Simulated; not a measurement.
Start of a relaxation of WS2 on Al2O3(0001)-slab (WS2 trigonal-prismatic (1H); layers strained to one cell):

```
CELL_PARAMETERS angstrom
      8.43607     0.00000     0.00000
     -4.21803     7.30585     0.00000
      0.00000     0.00000    32.39700
ATOMIC_POSITIONS crystal
  Al 0.00000 0.00000 0.34533
  Al 0.33333 0.66667 0.34533
  Al 0.66667 0.33333 0.34533
  Al 0.33333 0.00000 0.27780
  Al 0.66667 0.66667 0.27780
  Al 0.00000 0.33333 0.27780
  Al 0.33333 0.33333 0.33009
  Al 0.66667 0.00000 0.33009
  Al 0.00000 0.66667 0.33009
  Al 0.33333 0.00000 0.39761
  Al 0.66667 0.66667 0.39761
  Al 0.00000 0.33333 0.39761
  O  0.23127 0.76873 0.30395
  O  0.56460 0.43540 0.30395
  O  0.89793 0.10206 0.30395
  O  0.20413 0.10206 0.30395
  O  0.53746 0.76873 0.30395
  O  0.87080 0.43540 0.30395
  O  0.43540 0.23127 0.37147
  O  0.76873 0.89794 0.37147
  O  0.10206 0.56460 0.37147
  O  0.43540 0.53746 0.37147
  O  0.76873 0.20413 0.37147
  O  0.10207 0.87080 0.37147
  O  0.12920 0.23127 0.37147
  O  0.46254 0.89794 0.37147
  O  0.79587 0.56460 0.37147
  O  0.23127 0.46254 0.30395
  O  0.56460 0.12920 0.30395
  O  0.89793 0.79587 0.30395
  Al 0.33333 0.00000 0.48037
  Al 0.66667 0.66667 0.48037
  Al 0.00000 0.33333 0.48037
  Al 0.33333 0.33333 0.41285
  Al 0.66667 0.00000 0.41285
  Al 0.00000 0.66667 0.41285
  Al 0.00000 0.00000 0.46514
  Al 0.33333 0.66667 0.46514
  Al 0.66667 0.33333 0.46514
  Al 0.33333 0.33333 0.53266
  Al 0.66667 0.00000 0.53266
  Al 0.00000 0.66667 0.53266
  O  0.23127 0.10206 0.43899
  O  0.56460 0.76873 0.43899
  O  0.89793 0.43540 0.43899
  O  0.53746 0.10206 0.43899
  O  0.87080 0.76873 0.43899
  O  0.20413 0.43540 0.43899
  O  0.10207 0.89794 0.50652
  O  0.43540 0.56460 0.50652
  O  0.76873 0.23127 0.50652
  O  0.10207 0.20413 0.50652
  O  0.43540 0.87080 0.50652
  O  0.76873 0.53746 0.50652
  O  0.46254 0.23127 0.50652
  O  0.79587 0.89794 0.50652
  O  0.12920 0.56460 0.50652
  O  0.23127 0.79587 0.43899
  O  0.56460 0.46254 0.43899
  O  0.89794 0.12920 0.43899
  S  0.95238 0.19048 0.62526
  S  0.09524 0.61905 0.62526
  S  0.23810 0.04762 0.62526
  S  0.38095 0.47619 0.62526
  S  0.52381 0.90476 0.62526
  S  0.66667 0.33333 0.62526
  S  0.80952 0.76190 0.62526
  W  0.00000 0.00000 0.67372
  W  0.14286 0.42857 0.67372
  W  0.28571 0.85714 0.67372
  W  0.42857 0.28571 0.67372
  W  0.57143 0.71429 0.67372
  W  0.71429 0.14286 0.67372
  W  0.85714 0.57143 0.67372
  S  0.95238 0.19048 0.72218
  S  0.09524 0.61905 0.72218
  S  0.23810 0.04762 0.72218
  S  0.38095 0.47619 0.72218
  S  0.52381 0.90476 0.72218
  S  0.66667 0.33333 0.72218
  S  0.80952 0.76190 0.72218
```

These are PBE+D3(BJ) (plane waves to 420 eV, PAW) values and carry that method's errors. No spin–orbit coupling. Its k-point mesh 4×4×1, Fermi–Dirac width 0.01 eV. A dipole correction is on.

Held fixed: the whole cell; free forces relaxed under 0.02 eV/Å.

**Question.** What does it relax into, and how much energy is released?

**Answer.** The energy falls by 16.016 eV, and the end has space group P3, which the start had and the run cannot lower; the largest move of an atom within the cell is 1.116 Å (Al6).

```
CELL_PARAMETERS angstrom
      8.43607     0.00000     0.00000
     -4.21803     7.30585     0.00000
      0.00000     0.00000    32.39700
ATOMIC_POSITIONS crystal
  Al 0.00000 0.00000 0.34820
  Al 0.33333 0.66667 0.34826
  Al 0.66667 0.33333 0.34838
  Al 0.33349 0.99997 0.31227
  Al 0.66648 0.66651 0.31227
  Al 0.00003 0.33352 0.31227
  Al 0.33315 0.33317 0.33905
  Al 0.66683 0.99998 0.33905
  Al 0.00002 0.66685 0.33905
  Al 0.33268 0.99918 0.40691
  Al 0.66650 0.66732 0.40691
  Al 0.00082 0.33350 0.40691
  O  0.22146 0.76560 0.31338
  O  0.55477 0.43216 0.31347
  O  0.88817 0.09918 0.31333
  O  0.21101 0.11183 0.31333
  O  0.54414 0.77854 0.31338
  O  0.87738 0.44523 0.31347
  O  0.43503 0.22754 0.37943
  O  0.76894 0.89489 0.37923
  O  0.10163 0.56091 0.37928
  O  0.43909 0.54073 0.37928
  O  0.77246 0.20749 0.37943
  O  0.10511 0.87404 0.37923
  O  0.12596 0.23106 0.37923
  O  0.45927 0.89837 0.37928
  O  0.79251 0.56497 0.37943
  O  0.23440 0.45586 0.31338
  O  0.56784 0.12262 0.31347
  O  0.90082 0.78899 0.31333
  Al 0.33193 0.00091 0.48687
  Al 0.66897 0.66807 0.48687
  Al 0.99909 0.33103 0.48687
  Al 0.33393 0.33296 0.41967
  Al 0.66704 0.00097 0.41967
  Al 0.99903 0.66607 0.41967
  Al 0.00000 0.00000 0.47797
  Al 0.33333 0.66667 0.47665
  Al 0.66667 0.33333 0.47785
  Al 0.33555 0.33778 0.51822
  Al 0.66222 0.99777 0.51822
  Al 0.00223 0.66445 0.51822
  O  0.23054 0.10403 0.44726
  O  0.56501 0.77222 0.44668
  O  0.89694 0.43718 0.44723
  O  0.54024 0.10306 0.44723
  O  0.87349 0.76946 0.44726
  O  0.20722 0.43499 0.44668
  O  0.11036 0.89851 0.51325
  O  0.44761 0.57118 0.51217
  O  0.77767 0.23255 0.51354
  O  0.10149 0.21185 0.51325
  O  0.42882 0.87643 0.51217
  O  0.76745 0.54512 0.51354
  O  0.45488 0.22233 0.51354
  O  0.78815 0.88964 0.51325
  O  0.12357 0.55239 0.51217
  O  0.22778 0.79278 0.44668
  O  0.56282 0.45976 0.44723
  O  0.89597 0.12651 0.44726
  S  0.95045 0.18880 0.60221
  S  0.09183 0.62078 0.60218
  S  0.23835 0.04955 0.60221
  S  0.37922 0.47105 0.60218
  S  0.52895 0.90817 0.60218
  S  0.66667 0.33333 0.60262
  S  0.81120 0.76165 0.60221
  W  0.00000 0.00000 0.65061
  W  0.14133 0.42769 0.64992
  W  0.28636 0.85867 0.64992
  W  0.42879 0.28430 0.65104
  W  0.57231 0.71364 0.64992
  W  0.71570 0.14449 0.65104
  W  0.85551 0.57121 0.65104
  S  0.95415 0.19186 0.69900
  S  0.09669 0.62012 0.69838
  S  0.23771 0.04585 0.69900
  S  0.37988 0.47657 0.69838
  S  0.52343 0.90331 0.69838
  S  0.66667 0.33333 0.69962
  S  0.80814 0.76229 0.69900
```
